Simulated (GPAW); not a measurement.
## σyy against uniaxial strain in zinc-blende AlN (space group 216): C12 (GPAW, PBEsol)

```
CELL_PARAMETERS angstrom
      0.00000     2.19414     2.19414
      2.16122     0.00000     2.19414
      2.16122     2.19414     0.00000
ATOMIC_POSITIONS crystal
  Al 0.00000 0.00000 0.00000
  N  0.75000 0.75000 0.75000
```

Level of theory: PBEsol, GPAW PAW datasets PBEsol (made by gpaw-setup) (plane waves; GPAW 25.7.0). Settings: mode = pw; ecut = 1040 eV; xc = PBEsol; kpts = 14 14 14; mesh shift (steps) = 0 0 0; occupations.name = fermi-dirac; occupations.width = 0.01 eV; nbands = -6; convergence.density = 1e-06 e/electron; convergence.energy = 1e-06 eV/electron; convergence.bands = -4; symmetry.symmorphic = false; symmetry.tolerance = 0.0005; maxiter = 150. The cell above is the first row's. The rows stretch one cube axis (x) by the strain ε and hold the other two. Stress is positive in tension. In all rows fractional positions and the k mesh are held.

```
ε (%)  σyy (GPa)
-----  ---------
-1.5       -2.47
-1.0       -1.61
-0.5       -0.77
0.0         0.04
0.5         0.82
1.0         1.57
1.5         2.29
2.0            ?
```

Taking a parabola for σyy over the 7 complete rows: Least squares gives σyy = 0.039 + 1.5879·ε - 0.0576·ε². Residuals (row less fit): 0.002, -0.003, -0.001, 0.001, 0.001, 0.001, -0.001; standard error 0.002 (degrees of freedom: 4). The slope at ε = 0, 1.5879 GPa per cent, gives C12 ≈ 100 × 1.5879 = 159 GPa, for the static lattice.

Question: Estimate the missing σyy (ε = 2.0); what did the run itself give?

Answer: σyy = 0.039 + 1.5879 × 2.0 - 0.0576 × 2.0² = 2.984 GPa. The calculation gives 2.99 GPa, 0.006 GPa above the prediction (0.1 % of the range of σyy in the table). The row lies outside the fitted rows, so this is an extrapolation.

Carrying the step between the two nearest rows on in a straight line would have given 3.01, off by 0.02; series whose last step already gives the withheld value aren't shown. The reference cell has the volume at which an earlier scan in this program and functional put its minimum by a fit. This is a metastable polymorph. The runs keep the symmetry of the cell, so they don't test it for distortions. The unstrained cell stands at a pressure of -0.04 GPa, and the constants belong to that pressure. By symmetry this strain leaves no force on the atoms; the largest in the rows is 0.000 eV/Å. Cutoffs and mesh are single choices, not tested for convergence of this quantity. Series with a scatter that would blur these digits, or in which a gap closes, are not shown. Strain series were run only where this level's volume lies within 10 % of a first guess from the measured size.
